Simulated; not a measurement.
```xyz
16
Lattice="0.0000 -4.5173 -4.1642 0.0000 4.5173 -4.1642 5.1449 0.0000 4.1642" Properties=species:S:1:pos:R:3 pbc="T T T"
Co     1.2960    -0.7557    -3.1232
Ru     5.1332     1.5384     1.0411
Ru     5.1332    -2.9789     1.0411
Ru     3.8704    -0.7203     1.0411
Co     2.5627     1.5029    -3.1232
Co     2.5627    -3.0144    -3.1232
Co     1.2960     3.7616    -3.1232
Ru     3.8704    -0.7203    -3.1232
Ru     2.5608    -1.5384    -1.0411
Ru     1.2980     0.7203    -1.0411
Ru     1.2980     0.7203    -5.2053
Co    -0.0097     3.0144    -5.2053
Co     3.8685     0.7557    -1.0411
Co     3.8685    -3.7616    -1.0411
Ru     2.5608     2.9789    -1.0411
Co    -0.0097    -1.5029    -5.2053
```
Starting moments (μB, in the order of the record's atoms Co Ru Ru Ru Co Co Co Ru Ru Ru Ru Co Co Co Ru Co): 1.7 0.0 0.0 0.0 1.7 1.7 1.7 0.0 0.0 0.0 0.0 1.7 1.7 1.7 0.0 1.7.

Method: r2SCAN (plane waves to 500 eV, PAW). Spin–orbit coupling is left out. Its k-point mesh 6×6×6, Fermi–Dirac width 0.05 eV.

**Question.** Give the composition and order of this alloy cell, and its volume and bond lengths.

**Answer.** A 16-atom cell of (Ru,Co) started in the hexagonal close-packed structure, site fractions Ru 0.500, Co 0.500, short-range order -0.33 among the nearest mixed sites of the first mixed sublattice (0 is random, a negative value favours unlike neighbours), space group Pnma at the end, an ordered arrangement that its symmetry holds.
The volume per atom is 12.10 Å³. The Co–Ru bonds (within 1.22 times the sum of covalent radii) is 2.573 Å on average, from 2.552 to 2.641 (64). The Co–Co bonds (within 1.22 times the sum of covalent radii) is 2.579 Å on average, from 2.569 to 2.590 (16) and the Ru–Ru bonds (within 1.22 times the sum of covalent radii) comes out as 2.590 Å on average, from 2.588 to 2.592 (16).
